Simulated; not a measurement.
SiO₂ (C2/c, No. 15), treated with LDA (plane waves, PAW).

Run with plane-wave cutoff 520 eV, 6×6×6 k mesh, perturbation theory, scalar-relativistic PAW data made under PBE.

Computed at the level's own relaxed cell.

Question: Predict the electronic dielectric constant ε∞ (mean over three axes).

Answer: 
- electronic dielectric constant ε∞ (mean over three axes): 4.30

Note: the relaxation could not lower the start's symmetry, so the cell can be a saddle point above a distorted one; the run finds an imaginary mode (325i cm⁻¹), so the cell is a saddle point at this level.

Cost on a shared machine: around 5 core-hours (rough).
